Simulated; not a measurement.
Reactions and rearrangements of defects in Al (fcc): r2SCAN from PBE

Each row is products less reactants as written, or the first named less the second. Values in eV. V_X is an empty X site, X_Y an X atom on a Y site, X_i an atom off the sites. In rows 1 and 7 the Al atom taken out goes to bulk Al. "Amid 12 Al" counts the site's neighbours in the perfect crystal; in the pairs up to 3.0 Å apart, one of them is the solute. Rows that turn metallic or change their spin order or moment between the two levels are left out.

Computed with an electronic-structure code (plane waves, PAW), the program's default PAW set, cutoff 420 eV, 500 eV for r2SCAN. The structures are at rest with PBE, within the held lattices; other levels are single points on them. Neutral cells; Fermi-Dirac smearing of at most 0.10 eV in the solids, energies taken to zero width. The lattices are those relaxed with PBE, so at other levels the solids can be strained, which adds to the spread. A dispersion term (D3(BJ), or D4 for r2SCAN) was computed beside these levels and is taken off wherever the name lacks it. Nuclei at rest; no vibrational terms. Spin-orbit coupling is left out. Values are for these cell sizes.
- A cell is symmetric and got no random move, so less symmetric positions weren't tried (all rows).
- A relaxation starts from a structure prepared with the learned potential CHGNet (all rows).
- A relaxation runs on a coarser mesh than the energies (all rows).

```
system                                                                                                           spin state with PBE    PBE  r2SCAN
---------------------------------------------------------------------------------------------------------------  -------------------  -----  ------
1. [In_Al] → [In_Al + V_Al; V_Al amid 12 Al; 2.6 Å apart], 64 sites                                              solids without spin   0.43    0.58
2. Al:V_Al + W_Al (V_Al amid 12 Al; 4.0 Å apart) less Al:V_Al + W_Al (V_Al amid 12 Al; 3.0 Å apart), 64 sites    solids without spin  -0.35   -0.40
3. Al:Ag_Al + V_Al (V_Al amid 12 Al; 2.8 Å apart) less Al:Ag_Al + V_Al (V_Al amid 12 Al; 4.0 Å apart), 64 sites  solids without spin  -0.10   -0.10
4. Al:Au_Al + V_Al (V_Al amid 12 Al; 4.0 Å apart) less Al:Au_Al + V_Al (V_Al amid 12 Al; 2.8 Å apart), 64 sites  solids without spin   0.16     [?]
5. Al:Ta_Al + V_Al (V_Al amid 12 Al; 2.9 Å apart) less Al:Ta_Al + V_Al (V_Al amid 12 Al; 4.0 Å apart), 64 sites  solids without spin   0.39    0.43
6. Al:Nb_Al + V_Al (V_Al amid 12 Al; 2.9 Å apart) less Al:Nb_Al + V_Al (V_Al amid 12 Al; 4.0 Å apart), 64 sites  solids without spin   0.39    0.43
7. [Pt_Al] → [Pt_Al + V_Al; V_Al amid 12 Al; 3.0 Å apart], 64 sites                                              solids without spin   0.56    0.72
8. Al:V_Al + Zr_Al (V_Al amid 12 Al; 2.8 Å apart) less Al:V_Al + Zr_Al (V_Al amid 12 Al; 4.0 Å apart), 64 sites  solids without spin   0.29    0.29
```

Question: Fit a straight line of the r2SCAN value against the PBE value to the complete rows and predict the withheld entry. Take the line through the origin.

Answer: With x = the PBE value and y = the r2SCAN value, the seven complete rows give Σx = 1.61, Σy = 1.95, Σx² = 1.0193, Σxy = 1.2221. A row's sign hangs on the direction in which it is written, so the line goes through the origin, with slope b = Σxy/Σx² = 1.199. The fitted rows themselves scatter about the line by 0.04 eV (root mean square; median size 0.04), most for row 1 (0.06). For row 4, x = 0.16 gives y = (1.199) × (0.16) = 0.19 eV. The run itself gives 0.17 eV, so the line misses by 0.02 eV.

The program is a quantum-chemistry and plane-wave code.
